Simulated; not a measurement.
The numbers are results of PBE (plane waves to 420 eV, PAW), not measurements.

Plane-averaged electrostatic potential energy along the normal, in eV from the Fermi level, for the (10-12) surface of Y2C in its 1x1 cell (cut with top plane C, bottom plane 2 Y), outermost plane spacing 0.43 Å in the ideal cut:

| z (Å) | V (eV) |
|---|---|
| 3.83 | 2.80 |
| 4.12 | 2.80 |
| 4.42 | 2.80 |
| 4.71 | 2.79 |
| 5.01 | 2.77 |
| 5.30 | 2.75 |
| 5.59 | 2.71 |
| 5.89 | 2.64 |
| 6.18 | 2.53 |
| 6.48 | 2.35 |
| 6.77 | 2.03 |
| 7.07 | 1.51 |
| 7.36 | 0.48 |
| 7.66 | -1.17 |
| 7.95 | -2.96 |
| 8.24 | -4.69 |
| 8.54 | -6.32 |
| 8.83 | -6.75 |
| 9.13 | -6.15 |
| 9.42 | -6.31 |
| 9.72 | -6.65 |
| 10.01 | -6.24 |
| 10.31 | -6.27 |
| 10.60 | -6.41 |
| 10.89 | -5.74 |
| 11.19 | -5.56 |
| 11.48 | -6.08 |
| 11.78 | -5.82 |
| 12.07 | -5.47 |
| 12.37 | -6.08 |
| 12.66 | -6.23 |
| 12.96 | -5.69 |
| 13.25 | -6.04 |
| 13.54 | -6.48 |
| 13.84 | -5.87 |
| 14.13 | -5.51 |
| 14.43 | -5.88 |
| 14.72 | -5.60 |
| 15.02 | -5.32 |
| 15.31 | -5.83 |
| 15.61 | -5.99 |
| 15.90 | -5.76 |
| 16.19 | -6.37 |
| 16.49 | -6.73 |
| 16.78 | -6.10 |
| 17.08 | -5.76 |
| 17.37 | -5.90 |
| 17.67 | -5.48 |
| 17.96 | -4.67 |
| 18.26 | -3.33 |
| 18.55 | -1.16 |
| 18.84 | 0.87 |
| 19.14 | 1.95 |
| 19.43 | 2.46 |
| 19.73 | 2.75 |
| 20.02 | 2.91 |
| 20.32 | 3.00 |
| 20.61 | 3.05 |
| 20.91 | 3.09 |
| 21.20 | 3.10 |
| 21.49 | 3.11 |
| 21.79 | 3.12 |
| 22.08 | 3.12 |
| 22.38 | 3.12 |

Model: 33-atom slab, C11Y22, 10.4 Å thick at the start (thin: gaps and levels are the slab's own), 10x2x1 mesh, Fermi-Dirac 0.1 eV, dipole correction, all atoms relaxed; start symmetry kept, larger cells not searched; no spin, no spin-orbit, no U.

Task: The surface cell has an area of 70.16 Å². What dipole along the normal does the step between the two vacuum levels imply?

Result: the top vacuum level lies 0.32 eV above the bottom one; p = −ε₀ A ΔV (ε₀ = 0.005526 e/(V·Å)) gives -0.12 e·Å a cell.
